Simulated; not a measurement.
Base system: GeS in the GeS type structure (space group Pnma, No. 62; a = 10.661 Å, b = 3.681 Å, c = 4.356 Å; layered, stacked along the Cartesian x axis).

It is then changed as follows: the layers are restacked (one layer a cell, next layer shifted by [0, 1/2], start Ama2; a/√3 is a third of the long diagonal of a hexagonal layer's cell, and shifts in brackets are in units of the in-plane vectors) and relaxed.

Levels (PAW): PBE-D3(BJ) (420 eV, no spin-orbit coupling); PBE+SOC (420 eV, with spin-orbit coupling).

The geometry is relaxed with PBE-D3(BJ).

| Item | Value |
|---|---|
| PBE-D3(BJ) width of the top valence band | 1.96 eV |
| PBE-D3(BJ) smallest direct gap | 1.18 eV |
| PBE-D3(BJ) band gap | 0.57 eV |

Problem. How does going to PBE+SOC change the width of the top valence band, smallest direct gap and band gap, and what is the electron mass with PBE+SOC?

Solution. The width of the top valence band falls by 0.02 eV, from 1.96 eV to 1.94 eV; the electron mass with PBE+SOC is 0.096 mₑ along the stacking axis and, within the layers, 1.1 mₑ along the short axis (3.76 Å) and 0.40 mₑ along the longer one (4.21 Å), at Y; the smallest direct gap stays essentially unchanged (1.18 eV against 1.17 eV); the band gap remains 0.57 eV.

Single points use the geometry relaxed with PBE-D3(BJ). The spin-orbit shifts are approximate. Masses are band curvatures over ±0.01 Å⁻¹ around the edge. No phonon test of stability was made. The D3 term's C6 switches between coordination references near this geometry, which can add small steps to energies.
